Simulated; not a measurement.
Structure of amorphous Si33N44 on rock-salt TiN (001) (periodic cell): Atoms 1 to 72 are the crystal's; the lateral cell is the crystal's, and c was relaxed. No test for moments was run.

```xyz
149
Lattice="9.0090 0.0000 0.0000 0.0000 9.0090 0.0000 0.0000 0.0000 19.4434" Properties=species:S:1:pos:R:3 pbc="T T T"
N      1.5544     1.5848     0.0704
N      1.5420     4.5850    19.1759
N      1.5659     7.5806     0.1607
N      4.5638     1.5683     0.1737
N      4.6241     4.5356    19.3971
N      4.6723     7.6251    19.0486
N      7.5980     1.5763     0.1201
N      7.5944     4.6053    19.3490
N      7.6000     7.5886     0.0994
N      0.0442     0.0824     2.2068
N      0.0429     3.1043     2.1910
N      0.0437     6.0961     2.1977
N      3.0335     0.0815     2.2190
N      3.0290     3.0903     2.2035
N      3.0343     6.0855     2.1813
N      6.0380     0.0784     2.2329
N      6.0327     3.0782     2.2744
N      6.0422     6.1011     2.1635
N      1.4910     1.6110     4.3867
N      1.5004     4.6038     4.3518
N      1.4873     7.6040     4.3832
N      4.4936     1.6151     4.3919
N      4.5043     4.5816     4.3510
N      4.4907     7.5866     4.3356
N      7.4922     1.5952     4.4265
N      7.5070     4.5898     4.4003
N      7.5110     7.6251     4.3938
N      0.0535     0.1446     6.3734
N      8.9669     3.1143     6.4287
N      8.9748     6.1432     6.5008
N      2.9257     0.0934     6.4565
N      2.9431     3.1011     6.4693
N      2.9885     6.1109     6.4426
N      5.8270     0.0864     6.3925
N      6.0502     3.1642     6.9343
N      6.0109     6.0734     6.3562
Ti     0.0719     0.0684     0.0474
Ti     0.0851     2.9584     0.1738
Ti     0.0842     6.1854     0.2446
Ti     2.9985     0.1534     0.1255
Ti     3.0852     2.9702     0.2073
Ti     3.0499     6.2067     0.1332
Ti     6.1539     0.1390     0.1999
Ti     6.0461     2.9376     0.2606
Ti     6.1283     6.1886     0.1636
Ti     1.5331     1.5842     2.2187
Ti     1.5476     4.6011     2.2918
Ti     1.5610     7.6036     2.3019
Ti     4.5214     1.5668     2.2841
Ti     4.5296     4.5999     2.2622
Ti     4.5276     7.5784     2.2706
Ti     7.5543     1.5824     2.2815
Ti     7.5347     4.5981     2.2190
Ti     7.5419     7.6089     2.2754
Ti     0.0349     0.1506     4.3314
Ti     9.0043     3.1078     4.3019
Ti     8.9931     6.0733     4.3282
Ti     2.9706     0.1056     4.3139
Ti     2.9662     3.0809     4.2995
Ti     3.0110     6.0973     4.2980
Ti     5.9557     0.1022     4.3275
Ti     6.0334     3.1116     4.2816
Ti     6.0297     6.0681     4.2723
Ti     1.4151     1.6626     6.7074
Ti     1.4941     4.5944     6.5312
Ti     1.4893     7.6578     6.4418
Ti     4.2505     1.5463     6.4426
Ti     4.4495     4.6558     6.4171
Ti     4.4650     7.4783     6.4382
Ti     7.5767     1.6009     6.4581
Ti     7.5147     4.6920     6.6314
Ti     7.4757     7.6322     6.3739
Si     2.8088     4.6727     9.5310
Si     6.0745     5.3567    12.5016
Si     2.7666     6.5739    16.1736
Si     0.4619     0.4680    11.8650
Si     7.0398     4.4833    10.2151
Si     6.1547     6.4288    15.6820
Si     3.1577     2.6759    15.3985
Si     5.4808     2.3375    13.4213
Si     8.9249     0.2277     8.9514
Si     1.8704     7.4941    10.1557
Si     4.7680     6.1922     9.4601
Si     1.8447     4.4638    17.3958
Si     0.2107     5.9539     8.9473
Si     8.4329     3.0134    12.6905
Si     3.5151     3.2720    12.3395
Si     1.6616     0.2115    16.5499
Si     0.0326     2.5375    15.6957
Si     4.6629     7.5162    14.1465
Si     4.5245     0.0608    12.2819
Si     6.7456     1.4060    10.9725
Si     4.5622     8.3372    17.4200
Si     1.6205     7.6778    13.7661
Si     7.0342     7.7407    10.5939
Si     8.8495     6.0116    12.0930
Si     7.4187     4.2410    17.6421
Si     1.7109     1.9459    10.3490
Si     4.6348     4.4552    17.6169
Si     6.0410     1.8364    16.3817
Si     7.4429     8.1188    13.6965
Si     7.7142     8.9325    16.5188
Si     5.3863     2.9606     8.5764
Si     5.6850     0.0847     8.2732
Si     1.3363     4.6351    14.2732
N      3.0808     0.1027    17.4808
N      5.7974     5.6385    10.7667
N      3.1719     6.3281    10.1240
N      8.1774     0.3013    10.6868
N      7.6351     1.5015    15.7040
N      7.8574     4.5196    11.8980
N      7.7489     5.0680     8.7870
N      5.6640     0.0080    10.9313
N      7.4423     7.5851    15.3883
N      4.1131     1.6606    12.5468
N      1.6690     5.2573    15.8216
N      3.2438     5.7778    17.5926
N      0.6015     6.3801    10.6653
N      8.9281     3.5708    14.2597
N      7.3974     6.9594    12.3920
N      4.6299     1.4398     8.4824
N      1.9247     0.0965    10.9598
N      0.6393     2.1812    11.7869
N      2.7620     3.3502    10.7207
N      3.2873     3.3688    17.0311
N      6.2416     5.5095    17.0972
N      0.1941     8.6715    13.3426
N      2.7076     3.6315    13.8983
N      4.5255     7.2974    15.9005
N      1.0383     1.5704     8.8061
N      1.0329     6.0531    13.3358
N      7.3885     0.3599     8.2284
N      1.6164     1.7344    15.6654
N      5.5673     6.0007    14.0880
N      5.1353     3.8868    12.6538
N      6.0575     0.2473    17.2260
N      0.1616     8.9386    17.3810
N      5.7451     8.7296    13.5792
N      6.0357     3.1329    17.5115
N      4.4154     4.5285     8.6944
N      8.9856     3.6104    17.1233
N      0.8694     7.7070     8.6532
N      4.8876     2.1836    15.1133
N      1.9014     7.8701    15.4389
N      7.0510     1.9495    12.6682
N      1.4550     4.8063     8.5332
N      6.4862     2.8437     9.9799
N      3.3370     7.9207    13.1149
N      5.0125     7.5328     8.4524
```

All values below come from PBE, scalar-relativistic without spin-orbit coupling (plane waves to 420 eV, PAW).

The film was packed at random, melted and quenched on the CHGNet potential while the crystal's atoms were held, annealed with the faces free, and all was then relaxed with DFT. N atoms were pushed apart under 1.9 Å during the dynamics, to hinder bonds among them. The hot cell started wider than the set density and was brought back towards it in steps. It is the lowest in DFT energy of 8 quenches. It is a model cell: composition and starting density were chosen by hand. No dispersion term was used.

Neighbours within N-N 1.70 Å, N-Ti 2.78 Å, N-Si 2.20 Å, Ti-Ti 3.12 Å, Ti-Si 2.78 Å, Si-Si 2.60 Å count as bonded. Two cations that share two anions don't count as bonded, nor two that share one unless they lie closer than Ti-Ti 3.04 Å, Ti-Si 2.71 Å, Si-Si 2.38 Å.

**Question.** Which bonds join crystal and film, and how many per nm² of interface (two interfaces a cell)?

**Answer.** Ti-N: 17 (10.5 per nm²), N-Si: 6 (3.7 per nm²).

**Question.** Give the coordination and bond lengths of the film's atoms.

**Answer.** 
* **Mean coordination of N**: 3.30 (31 with 3, 13 with 4)
* **Mean coordination of Si by anions**: 4.06 (1 with 3, 29 with 4, 3 with 5)
* **Mean N-Si bond**: 1.788 Å (spread 0.079 Å)
* **Mean N-Ti bond**: 2.265 Å (spread 0.208 Å)
* **Bond angle at N**: mean 112.9°, spread 17.7°
* **Bond angle at Si**: mean 108.6°, spread 15.8°
